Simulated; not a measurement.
Step 2 of the relaxation of Se on the S site in rock-salt PbS, charge 0: positions (Å) and forces (eV/Å). Method: PBE, PAW (plane waves to 420 eV). 2×2×2 shifted k-points, no spin polarisation. The relaxation began from host sites, with small random moves.

```
64
Lattice="12.0170 0.0000 0.0000 0.0000 12.0170 0.0000 0.0000 0.0000 12.0170" Properties=species:S:1:pos:R:3:forces:R:3 pbc="T T T"
Pb     0.0187    -0.0228    -0.1074   -0.0496    0.1152    0.3557
Pb     0.0117     3.1012     3.0115   -0.0447   -0.2890   -0.0613
Pb     3.0909     0.0107     2.9994   -0.3215   -0.0378    0.0498
Pb     3.0243     3.0079     0.0111   -0.1082   -0.0043   -0.0094
Se    -0.0188     0.0292     2.9852   -0.0025   -0.1448    0.0647
S      0.0064     2.9889     0.0185   -0.0006    0.0379   -0.0758
S      3.0013    -0.0018    -0.0211    0.0264   -0.0053    0.0008
S      3.0208     3.0113     3.0102    0.0427    0.0129    0.0023
Pb    -0.0155     0.0095     6.0921    0.1207    0.0049   -0.3099
Pb    -0.0020     3.0017     9.0108    0.0081    0.0894    0.0634
Pb     3.0083     0.0050     9.0123    0.0948    0.0029   -0.0477
Pb     3.0035     3.0156     6.0127   -0.0054   -0.0833   -0.0046
S      0.0105     0.0018     9.0116   -0.0284   -0.0202   -0.0451
S     -0.0004     2.9906     6.0295   -0.0071    0.0327    0.0251
S      2.9994     0.0065     5.9982    0.0336   -0.0150    0.0378
S      3.0041     3.0016     9.0208    0.0061    0.0132   -0.0116
Pb     0.0003     6.0206    -0.0092    0.0107   -0.1037   -0.0201
Pb    -0.0064     8.9352     3.0114    0.0658    0.2400   -0.0079
Pb     3.0131     6.0017     3.0104    0.0374    0.0425   -0.0250
Pb     3.0006     9.0163     0.0016    0.0308   -0.0104    0.0361
S      0.0117     5.9917     3.0030   -0.0280    0.1393    0.0247
S      0.0056     8.9863    -0.0154   -0.0208    0.0205    0.0008
S      3.0025     6.0073     0.0030    0.0125    0.0009   -0.0216
S      2.9992     9.0082     3.0045    0.0015   -0.0141   -0.0033
Pb     0.0010     6.0087     6.0244   -0.0170   -0.0112    0.0173
Pb    -0.0045     9.0196     9.0102    0.0399   -0.0991   -0.0089
Pb     3.0097     6.0122     9.0133    0.0100   -0.0095    0.0254
Pb     3.0075     8.9979     6.0200   -0.0006    0.0872   -0.0534
S      0.0009     6.0069     9.0199    0.0054    0.0117   -0.0270
S      0.0117     8.9876     6.0079   -0.0418    0.0148    0.0149
S      3.0086     6.0107     6.0034   -0.0121   -0.0014    0.0301
S      3.0087     9.0132     9.0124   -0.0094   -0.0100    0.0018
Pb     6.0039    -0.0006    -0.0007    0.0435   -0.0179   -0.0777
Pb     6.0152     3.0009     3.0085    0.0238    0.0870    0.0052
Pb     8.9123    -0.0179     3.0179    0.3124    0.0897   -0.0987
Pb     8.9990     3.0095    -0.0099    0.1068   -0.0418    0.0632
S      5.9802     0.0010     3.0023    0.0813    0.0017    0.0235
S      6.0119     2.9998     0.0082   -0.0048    0.0090   -0.0033
S      9.0000     0.0007     0.0170   -0.0169   -0.0376   -0.0456
S      9.0327     3.0157     3.0060   -0.0927    0.0062    0.0249
Pb     6.0347    -0.0033     6.0090   -0.1387    0.0111    0.0894
Pb     6.0051     3.0049     9.0167    0.0083    0.0071   -0.0143
Pb     9.0255    -0.0032     9.0131   -0.1127    0.0359    0.0777
Pb     9.0069     2.9896     6.0084    0.0257    0.0792   -0.0302
S      6.0146     0.0000     9.0179    0.0079   -0.0117   -0.0198
S      6.0057     3.0015     6.0162    0.0161   -0.0198   -0.0079
S      9.0031     0.0045     6.0377   -0.0126   -0.0212   -0.0198
S      9.0124     3.0071     9.0166    0.0024   -0.0133   -0.0128
Pb     6.0078     6.0099    -0.0011    0.0042    0.0196   -0.0047
Pb     6.0151     9.0120     3.0107   -0.0683   -0.0796   -0.0205
Pb     9.0084     6.0201     3.0080   -0.0343   -0.0812   -0.0048
Pb     9.0277     9.0126    -0.0039   -0.0458    0.0300    0.0133
S      6.0128     6.0112     3.0055    0.0108   -0.0096    0.0000
S      6.0097     9.0115     0.0048    0.0082   -0.0063   -0.0022
S      9.0106     5.9998     0.0001   -0.0011    0.0413    0.0057
S      8.9868     9.0131     2.9962    0.0367   -0.0080    0.0270
Pb     6.0117     6.0115     6.0068    0.0238   -0.0069    0.0184
Pb     6.0146     9.0169     9.0167   -0.0210   -0.0118    0.0072
Pb     9.0202     6.0194     9.0108   -0.0275   -0.0410   -0.0032
Pb     9.0280     9.0315     6.0024   -0.0221   -0.0851    0.0127
S      6.0113     6.0031     9.0128   -0.0074    0.0166    0.0069
S      6.0135     9.0011     6.0173    0.0215    0.0346   -0.0147
S      9.0129     6.0119     6.0140    0.0134    0.0079   -0.0120
S      9.0170     9.0151     9.0077    0.0099    0.0090   -0.0015
```

The cell's energy here lies 0.069 eV above the relaxed end, reached after 4 steps.
